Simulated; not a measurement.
Here is the system:

```
CELL_PARAMETERS angstrom
     -2.71385     2.71385     5.34682
      2.71385    -2.71385     5.34682
      2.71385     2.71385    -5.34682
ATOMIC_POSITIONS crystal
  Zn 0.75000 0.25000 0.50000
  Zn 0.00000 0.00000 0.00000
  Ge 0.25000 0.75000 0.50000
  Ge 0.50000 0.50000 0.00000
  P  0.12894 0.12500 0.50394
  P  0.62106 0.62500 0.49606
  P  0.37500 0.87106 0.99606
  P  0.87500 0.37894 0.00394
```

No spin polarisation.

Method: r2SCAN, PAW, cutoff 500 eV, without spin-orbit coupling. k-mesh 9×9×9 (Γ-centred); smearing 0.05 eV (Fermi–Dirac).

### Question
What is the computed smallest direct gap?

### Answer
1.60 eV.

### Question
Predict the gap character.

### Answer
Indirect, Γ → M–S (33 % along).

### Question
Estimate the band gap.

### Answer
1.42 eV.

Load acts through the strain it causes; cell and atoms are relaxed under it. No phonon test of stability was made. The cell was made from ZnGeP2 in the chalcopyrite structure (space group I-42d, No. 122) by this change: pressure 0.9 GPa.
